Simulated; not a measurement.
A structure of (CaO)7/(YN)1 rock salt (001) superlattice on YN off equilibrium:

```xyz
16
Lattice="3.4692 0.0000 0.0000 0.0000 3.4692 0.0000 0.0000 0.0000 19.2073" Properties=species:S:1:pos:R:3 pbc="T T T"
Ca     0.0000     0.0000     0.0000
O      1.7346     1.7346     0.0000
Ca     1.7346     1.7346     2.3935
O      0.0000     0.0000     2.3935
Ca     0.0000     0.0000     4.7870
O      1.7346     1.7346     4.7870
Ca     1.7346     1.7346     7.1804
O      0.0000     0.0000     7.1804
Ca     0.0000     0.0000     9.5739
O      1.7346     1.7346     9.5739
Ca     1.7346     1.7346    11.9674
O      0.0000     0.0000    11.9674
Ca     0.0000     0.0000    14.3609
O      1.7346     1.7346    14.3609
Y      1.7346     1.7346    16.7841
N      0.0000     0.0000    16.7841
```

Calculation: PBE (plane waves to 420 eV, PAW). Scalar-relativistic, without spin–orbit coupling. Its k-point mesh 9×9×2, Fermi–Dirac width 0.01 eV.

### Question
What forces act on the atoms (eV/Å, in the order given), and what is the pressure?

### Answer
```tsv
atom	Fx	Fy	Fz
Ca1	0.000	0.000	0.186
O2	0.000	0.000	-0.283
Ca3	0.000	0.000	0.029
O4	0.000	0.000	0.061
Ca5	0.000	0.000	0.000
O6	0.000	0.000	-0.006
Ca7	0.000	0.000	0.000
O8	0.000	0.000	0.000
Ca9	0.000	0.000	0.000
O10	0.000	0.000	0.006
Ca11	0.000	0.000	-0.029
O12	0.000	0.000	-0.061
Ca13	0.000	0.000	-0.186
O14	0.000	0.000	0.283
Y15	0.000	0.000	0.000
N16	0.000	0.000	0.000
```

Pressure: -1.82 GPa.
